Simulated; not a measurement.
# Si: uniaxial strain ε_zz = −0.50 %

Consider Si in the diamond structure (space group Fd-3m, No. 227; a = 5.470 Å). Axes: x, y, z lie along the cube axes.

The change: uniaxial strain ε_zz = −0.50 %, all other strain components held at zero; the atoms relax in the strained cell.

All numbers come from PBE, without spin-orbit coupling. Γ-centred 10×10×10 mesh, Fermi–Dirac width 0.05 eV.

The volume per atom drops by 0.10 Å³, from 20.46 Å³ to 20.36 Å³ and the shortest interatomic distance falls by 0.004 Å, from 2.369 Å to 2.365 Å. The energy hardly moves and the band gap shrinks by 0.06 eV to 0.55 eV. The gap character amounts to indirect, Γ → Γ–M (87 % along) and the smallest direct gap drops by 0.03 eV to 2.52 eV. The electron mass goes from 0.94 mₑ along k, 0.20 mₑ across (off the special points) to 0.93 mₑ along k, 0.20 mₑ across (off the special points) and the hole mass comes out as 0.16 mₑ along z, 0.27 mₑ across (at Γ). The valence-band top at Γ (three highest levels, from the VBM) goes from 0.00, 0.00, 0.00 eV to 0.00, -0.03, -0.03 eV and the valley order (the lowest conduction-band minima on the path, energy above the VBM, named in the base's zone) becomes a point along [001], about 1.0 Å⁻¹ from Γ 0.55 eV; a point along [100], about 1.0 Å⁻¹ from Γ 0.60 eV; L along [1-11] 1.45 eV (base: a point along ⟨100⟩, about 1.0 Å⁻¹ from Γ 0.61 eV; L along ⟨111⟩ 1.46 eV). The stress (xx, yy, zz, yz, xz, xy; compression positive) comes out as (0.29, 0.29, 0.76, 0.00, 0.00, 0.00) GPa.

Effective masses come from finite differences of ±0.01 Å⁻¹. Along k means along the line from Γ to the band edge. No phonon test of stability was made. k-point labels follow each cell's own Brillouin zone.
